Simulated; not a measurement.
The starting structures come from a database of crystals and need not be the phases stable at ambient conditions.

# Evanescent states of Cs$_{2}$O (R-3m, not sure to be the ambient phase, 3 atoms a cell, 34.1 Å³ an atom) along the normal of (110)

These are PBEsol (plane waves, PAW) values and carry that method's errors.

No gap correction and no spin-orbit coupling.

Energies count from the valence-band top; κ is the least over a 6×6 mesh across the current.

| E (eV) | κ (1/Å) | where |
|---|---|---|
| 0.03 | 0.138 | off Γ |
| 0.09 | 0.206 | Γ |
| 0.15 | 0.204 | Γ |
| 0.21 | 0.201 | Γ |
| 0.27 | [?] | Γ |
| 0.33 | [?] | Γ |
| 0.39 | [?] | Γ |
| 0.45 | [?] | Γ |
| 0.51 | [?] | Γ |
| 0.57 | [?] | Γ |
| 0.63 | [?] | Γ |
| 0.69 | [?] | Γ |
| 0.75 | 0.120 | Γ |
| 0.81 | 0.100 | Γ |
| 0.87 | 0.074 | Γ |
| 0.93 | 0.022 | Γ |

Question: Complete the blanks.

Answer: 
- 0.27, κ (1/Å): 0.197
- 0.33, κ (1/Å): 0.192
- 0.39, κ (1/Å): 0.186
- 0.45, κ (1/Å): 0.179
- 0.51, κ (1/Å): 0.170
- 0.57, κ (1/Å): 0.161
- 0.63, κ (1/Å): 0.149
- 0.69, κ (1/Å): 0.136
